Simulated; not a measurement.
# Response to strain in CsPbCl3

Start from CsPbCl3 in the cubic perovskite structure (space group Pm-3m, No. 221; a = 5.619 Å). Axes: x, y, z lie along the cube axes.

Strains are applied to the cell and any free atomic positions relax; under biaxial strain the out-of-plane vector relaxes too.

Level of theory: PBEsol (PAW; 420 eV plane waves; scalar-relativistic without spin-orbit coupling).

Notes on the quantities. energy relative to the base: free energy F.

```json
[
 {"biaxial strain, plane normal [111], relaxed out of plane (%)": "0", "energy relative to the base (meV/atom)": "0.0"},
 {"biaxial strain, plane normal [111], relaxed out of plane (%)": "0.5", "energy relative to the base (meV/atom)": "0.1"},
 {"biaxial strain, plane normal [111], relaxed out of plane (%)": "1", "energy relative to the base (meV/atom)": "?"},
 {"biaxial strain, plane normal [111], relaxed out of plane (%)": "1.5", "energy relative to the base (meV/atom)": "1.1"},
 {"biaxial strain, plane normal [111], relaxed out of plane (%)": "2", "energy relative to the base (meV/atom)": "2.0"},
 {"biaxial strain, plane normal [111], relaxed out of plane (%)": "2.5", "energy relative to the base (meV/atom)": "3.2"}
]
```

### Question
Fit ΔE = Aε² + Bε³ (ε in %) to the rows shown and predict the withheld row.

### Answer
Least squares on the printed values gives A = 0.451 and B = 0.025 meV/atom (largest residual 0.0 meV/atom); this predicts 0.5 meV/atom, and the run gives 0.5 meV/atom, in agreement.

Stability against distortions was not tested. Many cubic perovskites are stable only at high temperature; tilts and polar distortions were not tested. This is not the structure that CsPbCl3 has at room temperature and ambient pressure.
